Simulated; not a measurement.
The reference is ZnInGaO4 (space group R3m, No. 160; a = 3.3560 Å, c = 26.1115 Å (hexagonal axes)), an ordered model with Ga and Zn in separate layers; in the real crystal they share their sites at random.

Computed with PBE, PAW, 420 eV (not spin-polarised, so magnetism of the holes was not tried; no spin-orbit coupling).

Carriers are added at fixed cell with a uniform background, and the atoms are then relaxed; the Fermi–Dirac width is that of 300 K.

One change was made to it. Results:

| quantity | base | after |
|---|---|---|
| Fermi level relative to the doped band's edge (positive inside the band; to 0.05 eV) | – | +0.10 eV |
| gap between the host's bands | 1.11 eV | 1.61 eV |

Which of these changes matches the shifts?
A. holes 1.0×10^22 cm⁻³
B. electrons 2.0×10^21 cm⁻³
C. electrons 1.0×10^22 cm⁻³
D. holes 2.0×10^22 cm⁻³

A, holes 1.0×10^22 cm⁻³. For comparison, the gap between the host's bands in the other runs: electrons 1.0×10^22 cm⁻³ gives 0.95 eV; electrons 2.0×10^21 cm⁻³ gives 1.08 eV; holes 2.0×10^22 cm⁻³ gives 1.92 eV.

Carriers are added with a uniform compensating background; total energy and stress of such cells depend on the potential's zero and are not compared; many-body gap narrowing is missing at this level. Stability against distortions was not tested.
